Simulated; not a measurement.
# Ge2Sb2Te5: uniaxial strain ε_xx = −0.72 %

The reference is Ge2Sb2Te5 in the Petrov stacking (space group P-3m1, No. 164; a = 4.213 Å, c = 17.689 Å): the Ge layers lie next to the Te–Te gap and the Sb layers inside the block. The Kooi–De Hosson stacking, with Ge and Sb swapped, is usually found lower in energy by DFT. Axes: x lies along a and z along c of the hexagonal cell.

It is then changed as follows: the cell is compressed by 0.72 % along x with no lateral relaxation, atoms relaxed at fixed cell.

The values are results of DFT with r2SCAN+rVV10, PAW potentials and a 500 eV plane-wave cutoff, no spin-orbit coupling, not measurements. k-mesh 13×13×3 (Γ-centred); smearing 0.05 eV (Fermi–Dirac).

The volume per atom falls by 0.22 Å³ (30.22 Å³ → 30.00 Å³) and the space group goes from P-3m1 (No. 164) to C2/m (No. 12). The shortest interatomic distance shrinks by 0.009 Å, from 2.808 Å to 2.799 Å and the pressure (mean of the normal stresses, compression positive) goes from zero to 0.3 GPa. The band gap remains zero and the stress (xx, yy, zz, yz, xz, xy; compression positive) amounts to (0.6, 0.2, 0.1, 0.1, 0.0, 0.0) GPa (rough).

Without a gap, meshes like the base's 13×13×3 leave anisotropic stresses uncertain by several tenths of a GPa, and small strain energies with them. Spin-orbit coupling, missing from the scalar runs, can matter with Sb and Te. Stability against distortions was not tested. All final runs are without spin polarisation. A zero or small gap of Ge2Sb2Te5 can come from the functional's error or from this stacking, and need not hold for the stable phase.
